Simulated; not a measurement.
Given:

```yaml
crystal:
  lattice:
    - [3.05214, 0.00000, 0.00000]
    - [0.00000, 3.05214, 0.00000]
    - [1.52607, -1.52607, 2.23567]
  atoms:
    - { symbol: N, position: [0.00000, 0.00000, 0.00000] }
    - { symbol: Nb, position: [0.50000, 0.50000, 0.00000] }
```

No spin polarisation.

Calculations: DFT with PBE, PAW potentials and a 420 eV plane-wave cutoff, no spin-orbit coupling. Γ-centred 22×22×22 mesh, Fermi–Dirac width 0.1 eV.

Question: Predict the in-plane stress and band gap.

Answer: The mean in-plane stress (compression positive) comes out as +20.1 GPa. The band gap is zero.

Relaxations can't break the symmetry they start with, and stability was not tested.
